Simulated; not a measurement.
**Point defect Ga on the Zn site (Ga_Zn) in zinc-blende ZnSe**

Calculation: PBE, PAW (plane waves to 420 eV). A supercell of 64 sites (2×2×2 repeats of a cell of 8 atoms) was used; the energies come from a 2×2×2 shifted sampling of its zone. Site at the start: the Zn site. Charged cells carry a point-charge image correction with potential alignment at far atoms. Dielectric constants: PBE linear response of the host. Host gap at this level: 1.15 eV. These values are not converged in cell size to better than tenths of an eV. PBE underestimates the host's gap, which shifts levels and can delocalise carriers. Spin–orbit coupling is left out. Each state is the lowest found from its start.

Formation energies E_f are given with the Fermi level at the valence-band maximum. Chemical conditions: Se-rich (Δμ(Zn) = -1.43 eV, Δμ(Ga) = -1.47 eV, bounded by Ga2Se3 (Cc); only phases computed here count, gases as isolated molecules at 0 K). Reference phases: Ga: alpha gallium, Zn: hcp Zn.

Charges with a result: +1, 0, −1. Others weren't obtained, and one of them could lie lower, also by skipping a charge.

```
charge         moment (μB)  largest move off a lattice site (Å)  image correction with alignment (eV)  E_f, Se-rich (eV)
------  ------------------  -----------------------------------  ------------------------------------  -----------------
+1      not spin-polarised                                 0.05                                  0.18              -0.38
0*                     1.0                                 0.08                                     –                  –
−1*     not spin-polarised                                 0.23                                     –                  –
```

* At this level the carrier isn't localised at the defect: at charge 0 electrons occupy the conduction band; at charge −1 electrons occupy the conduction band. Such a state is shallow or no state of the defect, and this cell gives it no level.
